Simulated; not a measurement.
The structure below was relaxed with r2SCAN+rVV10 (plane waves to 500 eV, PAW, spin-orbit coupling left out).

Space group P6₃/mcm (No. 193); a = 5.1545 Å, b = 5.1545 Å, c = 10.4961 Å, α = 90.00°, β = 90.00°, γ = 120.00°

```
atom  site  symmetry       x       y       z
----  ----  --------  ------  ------  ------
O      12k       ..m  0.6218  0.6218  0.1032
Te      4d       3.2  0.3333  0.6667  0.0000
```

**Question.** Write out a cell with all atoms.

**Answer.** 
```cif
data_O12Te4
_chemical_formula_sum 'O12 Te4'
_space_group_name_H-M_alt 'P 1'
_space_group_IT_number 1
_cell_length_a 5.15452
_cell_length_b 5.15452
_cell_length_c 10.49608
_cell_angle_alpha 90.000
_cell_angle_beta 90.000
_cell_angle_gamma 120.000
loop_
_space_group_symop_operation_xyz
  'x, y, z'
loop_
_atom_site_label
_atom_site_type_symbol
_atom_site_fract_x
_atom_site_fract_y
_atom_site_fract_z
_atom_site_occupancy
O1 O 0.37819 0.37819 0.89684 1
O2 O 0.62181 0.00000 0.89684 1
O3 O 0.00000 0.62181 0.89684 1
Te1 Te 0.66667 0.33333 0.00000 1
Te2 Te 0.33333 0.66667 0.00000 1
O4 O 0.37819 0.00000 0.10316 1
O5 O 0.00000 0.37819 0.10316 1
O6 O 0.62181 0.62181 0.10316 1
O7 O 0.62181 0.62181 0.39684 1
O8 O 0.37819 0.00000 0.39684 1
O9 O 0.00000 0.37819 0.39684 1
Te3 Te 0.33333 0.66667 0.50000 1
Te4 Te 0.66667 0.33333 0.50000 1
O10 O 0.62181 0.00000 0.60316 1
O11 O 0.00000 0.62181 0.60316 1
O12 O 0.37819 0.37819 0.60316 1
```
This is the conventional cell.

Stability against distortions was not tested. The cell was made from TeO3 (space group C2/m, No. 12; a cell from a computed database, its experimental status unchecked; layered, stacked along the Cartesian z axis) by this change: the layers are restacked (two layers a cell, second turned by 180° and not shifted, start Cmcm; a/√3 is a third of the long diagonal of a hexagonal layer's cell, and shifts in brackets are in units of the in-plane vectors) and relaxed.

The program is a code for electronic structure.
